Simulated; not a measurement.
Data:

```
MgO
1.0
    0.00000     2.11324     2.11324
    2.11324     0.00000     2.11324
    2.11324     2.11324     0.00000
O Mg
1 1
Direct
  0.00000   0.00000   0.00000
  0.50000   0.50000   0.50000
```

A single point on MgO with a change (pressure 3 GPa), its geometry relaxed with PBE.

Level of theory: PBE, noncollinear with spin-orbit coupling. k-mesh 13×13×13 (Γ-centred); smearing 0.05 eV (Fermi–Dirac).

### Question
Predict the valence-band top at Γ and the electron mass.

### Answer
- Valence-band top at Γ (three highest Kramers pairs, from the VBM): 0.00, 0.00, -0.04 eV
- Electron mass: 0.34 mₑ (at Γ)

Single points use the geometry relaxed with PBE. The levels and masses belong to the bands next to the band gap. Load acts through the strain it causes; cell and atoms are relaxed under it. Masses are band curvatures over ±0.01 Å⁻¹ around the edge. No phonon test of stability was made. The cell was made from MgO in the rock salt structure (space group Fm-3m, No. 225) by this change: pressure 3 GPa.
